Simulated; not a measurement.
## Fluorite CoSi2: properties by level of theory

Reference values: lattice constant a 5.365 Å (measured, room temperature, no zero-point or thermal correction; as tabulated in Hegde and Bowen (2014), arXiv:1405.1317); formation enthalpy -0.362 ± 0.01 eV/atom (measured, 298 K, copied from a table, unchecked, no zero-point or thermal correction; as tabulated in Wang et al. (2021), doi:10.1038/s41598-021-94550-5).

```
level (code)         equilibrium lattice constant a (Å)  bulk modulus B0 (GPa)  cohesive energy (eV/atom)  enthalpy of formation (eV/atom)
-------------------  ----------------------------------  ---------------------  -------------------------  -------------------------------
BLYP                                     5.436                    145                       4.23                           -0.220
PBE-D3(BJ)                               5.304                    194                       5.63                           -0.568
PBE-D4                                   5.307                    195                       5.64                           -0.569
rVV10                                    5.384                    170                       5.11                           -0.353
```

Differences from the reference values (errors of the level alone only where the reference is corrected to a static lattice):

| level | lattice constant a (%) | formation enthalpy (eV/atom) |
|---|---|---|
| BLYP | +1.32 | +0.142 |
| PBE-D3(BJ) | -1.14 | -0.206 |
| PBE-D4 | -1.08 | -0.207 |
| rVV10 | +0.35 | +0.009 |

Nearest: lattice constant a, not ranked (reference at room or unstated temperature); formation enthalpy, not ranked (one source).

The program's density-functional and Hartree–Fock values are scalar-relativistic unless marked +SOC, with PAW data made under PBE.

The crystal itself was run without spin with BLYP, PBE-D3(BJ), PBE-D4, rVV10; a magnetic state was not tried in these runs.

Differences are worked out from the printed values.

Free atoms are spin-polarised; at levels without +SOC their spin–orbit coupling is left out. The free Co atom has three unpaired electrons in the PBE-D3(BJ) and PBE-D4 rows, as in its real ground state, but only one in the BLYP row. BLYP's cohesive energy thus refers to another atomic state and isn't strictly comparable with theirs.

The computed numbers hold no vibrational or temperature effects.

The program is a quantum-chemistry and plane-wave code.
